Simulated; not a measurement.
The parent structure is BP in the zinc blende structure (space group F-43m, No. 216; a = 4.548 Å). Axes: x, y, z lie along the cube axes.

Method: PBE/PAW, no SOC.

For the base:

* **Smallest direct gap**: 3.39 eV
* **Band gap**: 1.25 eV

Modification: uniaxial strain ε_zz = −2.50 %, all other strain components held at zero; the atoms relax in the strained cell.

Problem. Estimate the effect on the smallest direct gap, band gap, energy relative to the base and stress.

Solution. The smallest direct gap drops by 0.217 eV, from 3.39 eV to 3.18 eV; the band gap drops by 0.42 eV, from 1.25 eV to 0.83 eV; the energy rises by 7.9 meV/atom; the stress (xx, yy, zz, yz, xz, xy; compression positive) is (2.08, 2.08, 8.72, 0.00, 0.00, 0.00) GPa.

Whether these cells are dynamically stable was not tested.
